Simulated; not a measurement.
Input for (NaI)11/(KCl)5 rock salt (110) superlattice on KCl:

Input:
```yaml
crystal:
  lattice:
    - [4.5113413, 0.0, 0.0]
    - [0.0, 6.38, 0.0]
    - [0.0, 0.0, 37.0824474]
  atoms:
    - { symbol: Na, position: [0.0, 0.0, 0.0] }
    - { symbol: I, position: [0.0, 0.5, 0.0] }
    - { symbol: Na, position: [0.5, 0.5, 0.0632598] }
    - { symbol: I, position: [0.5, 0.0, 0.0632598] }
    - { symbol: Na, position: [0.0, 0.0, 0.1265195] }
    - { symbol: I, position: [0.0, 0.5, 0.1265195] }
    - { symbol: Na, position: [0.5, 0.5, 0.1897793] }
    - { symbol: I, position: [0.5, 0.0, 0.1897793] }
    - { symbol: Na, position: [0.0, 0.0, 0.253039] }
    - { symbol: I, position: [0.0, 0.5, 0.253039] }
    - { symbol: Na, position: [0.5, 0.5, 0.3162988] }
    - { symbol: I, position: [0.5, 0.0, 0.3162988] }
    - { symbol: Na, position: [0.0, 0.0, 0.3795586] }
    - { symbol: I, position: [0.0, 0.5, 0.3795586] }
    - { symbol: Na, position: [0.5, 0.5, 0.4428183] }
    - { symbol: I, position: [0.5, 0.0, 0.4428183] }
    - { symbol: Na, position: [0.0, 0.0, 0.5060781] }
    - { symbol: I, position: [0.0, 0.5, 0.5060781] }
    - { symbol: Na, position: [0.5, 0.5, 0.5693378] }
    - { symbol: I, position: [0.5, 0.0, 0.5693378] }
    - { symbol: Na, position: [0.0, 0.0, 0.6325976] }
    - { symbol: I, position: [0.0, 0.5, 0.6325976] }
    - { symbol: K, position: [0.5, 0.5, 0.6946418] }
    - { symbol: Cl, position: [0.5, 0.0, 0.6946418] }
    - { symbol: K, position: [0.0, 0.0, 0.7554703] }
    - { symbol: Cl, position: [0.0, 0.5, 0.7554703] }
    - { symbol: K, position: [0.5, 0.5, 0.8162988] }
    - { symbol: Cl, position: [0.5, 0.0, 0.8162988] }
    - { symbol: K, position: [0.0, 0.0, 0.8771273] }
    - { symbol: Cl, position: [0.0, 0.5, 0.8771273] }
    - { symbol: K, position: [0.5, 0.5, 0.9379559] }
    - { symbol: Cl, position: [0.5, 0.0, 0.9379559] }
basis:
  ecutwfc: 420
  ecutrho_ratio: 4
  xc_grid: 2
kpoints:
  mp_grid: { grid: [5, 4, 1] }
hamiltonian:
  xc: pbe
  dispersion: none
  pseudopotentials: { kind: paw }
scf:
  n_extra_bands: 25
  occupations: { method: fermi_dirac, width: 0.01 }
output:
  forces: true
  stress: true
  eigenstates:
    kpoints:
      - [0, 0, 0]
      - [0, 0, 0.5]
      - [0.5, 0.5, 0]
      - [0.5, 0, 0]
      - [0, 0.5, 0]
    e_range: [-4.0, 6.0]
    localisation: true
relax:
  f_tol: 0.02
  max_steps: 60
  cell: { fix: [a, b, angles], stress_tol: 0.08 }
```

Method: PBE (plane waves to 420 eV, PAW). Scalar-relativistic, without spin–orbit coupling. Its k-point mesh 5×4×1, Fermi–Dirac width 0.01 eV.

Q: Write the closing report of this run, without the band table and long remarks, to eight decimals at most.

A: 
```
SCF converged after 6 iterations
Free energy (F): -112126.621780 eV
Harris-Foulkes:  -112126.621780 eV  (|F-HF|=1.31e-10)
Internal energy: -112126.621780 eV  (E = F + TS)
E sigma→0 (E₀):  -112126.621780 eV
Fermi energy:    4.576474 eV
--- Per-component energies (eV) ---
  E_band       = -7471.262267
  E_kinetic    = 5486.941139
  E_local      = -61060.649324  (includes V_loc(G=0)·N_el)
  E_nonlocal   = 479.761815
  E_hartree    = 28099.590058
  E_xc         = -3055.674883
  E_vxc        = -3408.832482  (∫ρ·V_xc dr)
  E_paw        = -63089.674027  (= ΣΔE_a)
  E_vpaw       = -5167.664742  (= ΣTr[D̂ρ^β])
  E_aug_tail   = 0.000010  (compensation charges beyond the density's cutoff)
  E_ewald      = -18986.916567
  E_smearing   = 0.000000  (= −TS)
  E_closure    = 0.000000  (closes the sum)
  Σ components = -112126.621780   (vs F -112126.621780, Δ=0.00e0)
--- Forces (eV/Å), atoms counted from 1 ---
  atom   1  Na     0.00000000     0.00000000     0.00067140
  atom   2  I      0.00000000     0.00000000     0.00380489
  atom   3  Na    0.00000000    0.00000000     0.00584559
  atom   4  I      0.00000000     0.00000000     0.00629343
  atom   5  Na    0.00000000     0.00000000    -0.00451728
  atom   6  I     0.00000000     0.00000000    -0.00341473
  atom   7  Na     0.00000000     0.00000000     0.00126967
  atom   8  I     0.00000000     0.00000000     0.00089745
  atom   9  Na    0.00000000     0.00000000    -0.00093924
  atom  10  I     0.00000000     0.00000000    -0.00057015
  atom  11  Na     0.00000000     0.00000000     0.00000000
  atom  12  I      0.00000000     0.00000000     0.00000000
  atom  13  Na    0.00000000     0.00000000     0.00093924
  atom  14  I     0.00000000     0.00000000     0.00057015
  atom  15  Na     0.00000000     0.00000000    -0.00126967
  atom  16  I     0.00000000     0.00000000    -0.00089745
  atom  17  Na    0.00000000     0.00000000     0.00451728
  atom  18  I     0.00000000     0.00000000     0.00341473
  atom  19  Na    0.00000000    0.00000000    -0.00584559
  atom  20  I      0.00000000     0.00000000    -0.00629343
  atom  21  Na     0.00000000     0.00000000    -0.00067140
  atom  22  I      0.00000000     0.00000000    -0.00380489
  atom  23  K      0.00000000     0.00000000     0.00058137
  atom  24  Cl     0.00000000     0.00000000     0.00142139
  atom  25  K      0.00000000    0.00000000     0.01046806
  atom  26  Cl     0.00000000     0.00000000     0.00788035
  atom  27  K      0.00000000     0.00000000     0.00000000
  atom  28  Cl     0.00000000     0.00000000     0.00000000
  atom  29  K      0.00000000    0.00000000    -0.01046806
  atom  30  Cl     0.00000000     0.00000000    -0.00788035
  atom  31  K      0.00000000     0.00000000    -0.00058137
  atom  32  Cl     0.00000000     0.00000000    -0.00142139
  max |Σ_I F_I| component: 2.17e-19 eV/Å
--- Stress (GPa, compression-positive) ---
        0.403832      0.000000      0.000000
       0.000000       0.524851      0.000000
       0.000000      0.000000       0.005290
  P = ⅓ Tr σ = 0.3113 GPa (3.113 kbar)
--- Relaxed structure (4 steps of the walk, 4 accepted, 1 SCFs on fresh bases) ---
  F+E_penalty+E_count = -112126.62177994 eV   max|allowed force component| = 1.047e-2 eV/Å   (the final SCF, on the basis selected at the relaxed cell)
  cell:  # Å, volume = 1071.4563 Å³
    - [4.5113413, 0.0, 0.0]
    - [0.0, 6.38, 0.0]
    - [0.0, 0.0, 37.22614805]
  atoms:
    - { symbol: Na, position: [0.0, 0.0, -0.00392662] }
    - { symbol: I, position: [0.0, 0.50000000, 0.00383075] }
    - { symbol: Na, position: [0.50000000, 0.50000000, 0.06568480] }
    - { symbol: I, position: [0.50000000, 0.0, 0.06187623] }
    - { symbol: Na, position: [0.0, 0.0, 0.12558447] }
    - { symbol: I, position: [0.0, 0.50000000, 0.12772714] }
    - { symbol: Na, position: [0.50000000, 0.50000000, 0.19059315] }
    - { symbol: I, position: [0.50000000, 0.0, 0.18949097] }
    - { symbol: Na, position: [0.0, 0.0, 0.25286993] }
    - { symbol: I, position: [0.0, 0.50000000, 0.25334335] }
    - { symbol: Na, position: [0.50000000, 0.50000000, 0.31629881] }
    - { symbol: I, position: [0.50000000, 0.0, 0.31629881] }
    - { symbol: Na, position: [0.0, 0.0, 0.37972768] }
    - { symbol: I, position: [0.0, 0.50000000, 0.37925427] }
    - { symbol: Na, position: [0.50000000, 0.50000000, 0.44200446] }
    - { symbol: I, position: [0.50000000, 0.0, 0.44310664] }
    - { symbol: Na, position: [0.0, 0.0, 0.50701314] }
    - { symbol: I, position: [0.0, 0.50000000, 0.50487047] }
    - { symbol: Na, position: [0.50000000, 0.50000000, 0.56691281] }
    - { symbol: I, position: [0.50000000, 0.0, 0.57072139] }
    - { symbol: Na, position: [0.0, 0.0, 0.63652423] }
    - { symbol: I, position: [0.0, 0.50000000, 0.62876686] }
    - { symbol: K, position: [0.50000000, 0.50000000, 0.69784740] }
    - { symbol: Cl, position: [0.50000000, 0.0, 0.69204865] }
    - { symbol: K, position: [0.0, 0.0, 0.75423038] }
    - { symbol: Cl, position: [0.0, 0.50000000, 0.75661483] }
    - { symbol: K, position: [0.50000000, 0.50000000, 0.81629881] }
    - { symbol: Cl, position: [0.50000000, 0.0, 0.81629881] }
    - { symbol: K, position: [0.0, 0.0, 0.87836723] }
    - { symbol: Cl, position: [0.0, 0.50000000, 0.87598279] }
    - { symbol: K, position: [0.50000000, 0.50000000, 0.93475022] }
    - { symbol: Cl, position: [0.50000000, 0.0, 0.94054896] }
```

Cost: about 13 core-minutes (a rough figure).
